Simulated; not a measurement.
Starting structure for the (100) surface of alpha gallium in its 1x1 cell, outermost plane spacing 2.29 Å in the ideal cut.

```yaml
crystal:
  lattice:
    - [4.58456, 0.00000, 0.00000]
    - [0.00000, 7.73946, 0.00000]
    - [0.00000, 0.00000, 27.50000]
  atoms:
    - { symbol: Ga, position: [0.08225, 0.34369, 0.29190] }
    - { symbol: Ga, position: [0.41775, 0.84369, 0.29190] }
    - { symbol: Ga, position: [0.58225, 0.15631, 0.29190] }
    - { symbol: Ga, position: [0.91775, 0.65631, 0.29190] }
    - { symbol: Ga, position: [0.08225, 0.84369, 0.37514] }
    - { symbol: Ga, position: [0.41775, 0.34369, 0.37514] }
    - { symbol: Ga, position: [0.58225, 0.65631, 0.37514] }
    - { symbol: Ga, position: [0.91775, 0.15631, 0.37514] }
    - { symbol: Ga, position: [0.08225, 0.34369, 0.45838] }
    - { symbol: Ga, position: [0.41775, 0.84369, 0.45838] }
    - { symbol: Ga, position: [0.58225, 0.15631, 0.45838] }
    - { symbol: Ga, position: [0.91775, 0.65631, 0.45838] }
    - { symbol: Ga, position: [0.08225, 0.84369, 0.54162] }
    - { symbol: Ga, position: [0.41775, 0.34369, 0.54162] }
    - { symbol: Ga, position: [0.58225, 0.65631, 0.54162] }
    - { symbol: Ga, position: [0.91775, 0.15631, 0.54162] }
    - { symbol: Ga, position: [0.08225, 0.34369, 0.62486] }
    - { symbol: Ga, position: [0.41775, 0.84369, 0.62486] }
    - { symbol: Ga, position: [0.58225, 0.15631, 0.62486] }
    - { symbol: Ga, position: [0.91775, 0.65631, 0.62486] }
    - { symbol: Ga, position: [0.08225, 0.84369, 0.70810] }
    - { symbol: Ga, position: [0.41775, 0.34369, 0.70810] }
    - { symbol: Ga, position: [0.58225, 0.65631, 0.70810] }
    - { symbol: Ga, position: [0.91775, 0.15631, 0.70810] }
```

Computed with PBE (plane waves to 420 eV, PAW).

Slab: 24 atoms, 11.4 Å thick at the start; k 8x5x1, smearing 0.1 eV, dipole-corrected; all atoms relaxed; symmetry of the start imposed; no spin, no spin-orbit, no U.

**Question.** Which atoms move most when this structure relaxes, how far, and what energy is gained?

**Answer.** the energy falls by 0.22 eV. Moves over a fifth of the largest (Å, atoms counted from 1):

```tsv
atom	Δx	Δy	Δz
Ga1	-0.21	-0.08	0.03
Ga2	0.21	-0.08	0.03
Ga3	-0.21	0.08	0.03
Ga4	0.21	0.08	0.03
Ga21	-0.21	-0.08	-0.03
Ga22	0.21	-0.08	-0.03
Ga23	-0.21	0.08	-0.03
Ga24	0.21	0.08	-0.03
Ga5	0.13	0.05	0.03
Ga6	-0.13	0.05	0.03
Ga7	0.13	-0.05	0.03
Ga8	-0.13	-0.05	0.03
Ga17	0.13	0.05	-0.03
Ga18	-0.13	0.05	-0.03
Ga19	0.13	-0.05	-0.03
Ga20	-0.13	-0.05	-0.03
```

Path of the relaxation:

```
step  E − E_final (eV)  largest force component (eV/Å)
----  ----------------  ------------------------------
1                0.215                           0.471
2                0.064                           0.129
3                0.059                           0.189
4                0.007                           0.052
5                0.000                           0.008
```
